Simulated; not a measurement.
Start of a relaxation of Zn(Ge,Sn)P2 alloy cell SnZn2GeP4 (chalcopyrite start), prepared with a machine-learned potential:

```yaml
crystal:
  lattice:
    - [5.61275, 0.00000, 0.00000]
    - [0.00000, 5.61078, 0.00000]
    - [0.00000, 0.00000, 11.15748]
  atoms:
    - { symbol: Zn, position: [0.00000, 0.00000, 0.99397] }
    - { symbol: Zn, position: [0.50000, 0.50000, 0.50486] }
    - { symbol: Zn, position: [0.00000, 0.50000, 0.25603] }
    - { symbol: Zn, position: [0.50000, 0.00000, 0.74514] }
    - { symbol: Ge, position: [0.00000, 0.00000, 0.50611] }
    - { symbol: Sn, position: [0.50000, 0.50000, 0.99529] }
    - { symbol: Sn, position: [0.50000, 0.00000, 0.25471] }
    - { symbol: Ge, position: [0.00000, 0.50000, 0.74389] }
    - { symbol: P, position: [0.24654, 0.25000, 0.62500] }
    - { symbol: P, position: [0.77724, 0.75000, 0.12500] }
    - { symbol: P, position: [0.76701, 0.24009, 0.86110] }
    - { symbol: P, position: [0.23299, 0.74009, 0.38890] }
    - { symbol: P, position: [0.22276, 0.25000, 0.12500] }
    - { symbol: P, position: [0.75346, 0.75000, 0.62500] }
    - { symbol: P, position: [0.76701, 0.25991, 0.38890] }
    - { symbol: P, position: [0.23299, 0.75991, 0.86110] }
```

These are PBE (plane waves to 420 eV, PAW) values and carry that method's errors. Spin–orbit coupling is left out. Its k-point mesh 4×4×2, Fermi–Dirac width 0.01 eV.

Held fixed: nothing of the cell; free forces relaxed under 0.03 eV/Å.

### Question
What does it relax into, and how much energy is released?

### Answer
The energy falls by 0.062 eV, and the end has space group P222_1, which the start had and the run cannot lower.

```yaml
crystal:
  lattice:
    - [5.60361, 0.00000, 0.00000]
    - [0.00000, 5.59684, 0.00000]
    - [0.00000, 0.00000, 11.15365]
  atoms:
    - { symbol: Zn, position: [0.00000, 0.00000, 0.99455] }
    - { symbol: Zn, position: [0.50000, 0.50000, 0.50498] }
    - { symbol: Zn, position: [0.00000, 0.50000, 0.25545] }
    - { symbol: Zn, position: [0.50000, 0.00000, 0.74502] }
    - { symbol: Ge, position: [0.00000, 0.00000, 0.50550] }
    - { symbol: Sn, position: [0.50000, 0.50000, 0.99499] }
    - { symbol: Sn, position: [0.50000, 0.00000, 0.25501] }
    - { symbol: Ge, position: [0.00000, 0.50000, 0.74450] }
    - { symbol: P, position: [0.24843, 0.25000, 0.62500] }
    - { symbol: P, position: [0.77106, 0.75000, 0.12500] }
    - { symbol: P, position: [0.76164, 0.24149, 0.86370] }
    - { symbol: P, position: [0.23836, 0.74149, 0.38630] }
    - { symbol: P, position: [0.22894, 0.25000, 0.12500] }
    - { symbol: P, position: [0.75157, 0.75000, 0.62500] }
    - { symbol: P, position: [0.76164, 0.25851, 0.38630] }
    - { symbol: P, position: [0.23836, 0.75851, 0.86370] }
```
